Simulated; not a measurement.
A structure of GaN-ML on GaN-ML on GaN-ML on GaN-ML (facing Ga atop N and N atop Ga, held by symmetry; GaN-ML a predicted or substrate-bound sheet, here free) off equilibrium:

```
CELL_PARAMETERS angstrom
      3.20705     0.00000     0.00000
     -1.60352     2.77738     0.00000
      0.00000     0.00000    28.05000
ATOMIC_POSITIONS crystal
  Ga 0.33333 0.66667 0.32086
  N  0.66666 0.33333 0.32086
  Ga 0.66666 0.33333 0.44029
  N  0.33333 0.66667 0.44029
  Ga 0.33333 0.66667 0.55971
  N  0.66666 0.33333 0.55971
  Ga 0.66666 0.33333 0.67914
  N  0.33333 0.66667 0.67914
```

The numbers are results of PBE+D3(BJ) (plane waves to 420 eV, PAW), not measurements. Scalar-relativistic, without spin–orbit coupling. Its k-point mesh 12×12×1, Fermi–Dirac width 0.01 eV. A dipole correction is on.

### Question
What forces act on the atoms (eV/Å, in the order given)?

### Answer
```tsv
atom	Fx	Fy	Fz
Ga1	0.000	0.000	0.214
N2	0.000	0.000	0.012
Ga3	0.000	0.000	0.009
N4	0.000	0.000	0.004
Ga5	0.000	0.000	-0.009
N6	0.000	0.000	-0.004
Ga7	0.000	0.000	-0.214
N8	0.000	0.000	-0.012
```
